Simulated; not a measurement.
# Effect of x(S) = 0.667, 10 atoms, Pmma on PbTiO3

The parent structure is PbTiO3 in the cubic perovskite structure (space group Pm-3m, No. 221; a = 3.966 Å).

The other end (x = 1) is TiPbS$_{3}$ in the cubic perovskite structure (space group Pm-3m, No. 221; a hypothetical phase, not in the database extracts checked): 21.76 Å³/atom, gap zero; this end may not be an ambient phase.

Perturbation: S replaces 66.7 % of the O, ordered in a cell of 10 atoms (starting symmetry Pmma) and fully relaxed.

Calculations: PBE (PAW, spin-orbit coupling left out). Γ-centred 8×10×8 mesh, Fermi–Dirac width 0.05 eV, for the changed cell.

```csv
quantity,base,changed,shift
shortest interatomic distance,1.983 Å,1.853 Å,-0.130 Å
band gap,1.66 eV,zero,–
mixing energy (to 0.01 eV only: unlike meshes or grids) (against an end that may be hypothetical),–,-0.08 eV/atom,–
deviation of the volume from the linear (Vegard-type) interpolation,–,+0.4 %,–
```

Final structure:

```yaml
crystal:
  lattice:
    - [6.03610, 0.00000, 0.00000]
    - [0.00000, 4.93394, 0.00000]
    - [0.00000, 0.00000, 6.29437]
  atoms:
    - { symbol: Pb, position: [0.75000, 0.00000, 0.69309] }
    - { symbol: Pb, position: [0.25000, 0.00000, 0.30691] }
    - { symbol: Ti, position: [0.75000, 0.50000, 0.17079] }
    - { symbol: Ti, position: [0.25000, 0.50000, 0.82921] }
    - { symbol: S, position: [0.75000, 0.00000, 0.17613] }
    - { symbol: S, position: [0.25000, 0.00000, 0.82387] }
    - { symbol: S, position: [0.00000, 0.50000, 0.50000] }
    - { symbol: O, position: [0.50000, 0.50000, 0.00000] }
    - { symbol: S, position: [0.50000, 0.50000, 0.50000] }
    - { symbol: O, position: [0.00000, 0.50000, 0.00000] }
```

Cost of the whole job for the changed cell (relaxation, final SCF and bands): roughly 17 core-minutes.

Each cell is one ordered arrangement of few atoms, which overstates ordering effects compared with a random alloy. With Pb present, leaving out spin-orbit coupling can change the band edges. Stability against distortions was not tested. No Hubbard U is applied, and correlation can decide whether such a compound is a metal. The final runs are not spin-polarised. Many cubic perovskites are stable only at high temperature; tilts and polar distortions were not tested. This is not the structure that PbTiO3 has at room temperature and ambient pressure. A zero or small gap of TiPbS3 can be the functional's error rather than a property of the material.
